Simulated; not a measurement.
Start from LiF in the rock salt structure (space group Fm-3m, No. 225).

```
CELL_PARAMETERS angstrom
      0.00000     2.00393     2.00393
      2.00393     0.00000     2.00393
      2.00393     2.00393     0.00000
ATOMIC_POSITIONS crystal
  Li 0.00000 0.00000 0.00000
  F  0.50000 0.50000 0.50000
```

Cartesian axes are those of the cell as printed.

Calculations: PBEsol (PAW, spin-orbit coupling left out).

For the base:

```
Quantity    Value
--------  -------
Band gap  9.05 eV
```

The change: tensor shear ε_xy = +0.57 % (engineering shear γ = 0.0114); the atoms relax in the strained cell.

Problem. What does the calculation give for the stress after the change?

Solution. The stress (xx, yy, zz, yz, xz, xy; compression positive) is (0.00, 0.00, -0.01, 0.00, 0.00, -0.71) GPa.

Problem. Predict the new energy relative to the base.

Solution. The energy hardly moves.

Problem. What does the calculation give for the band gap after the change?

Solution. The band gap falls by 0.03 eV (9.05 eV → 9.02 eV).

No phonon test of stability was made.
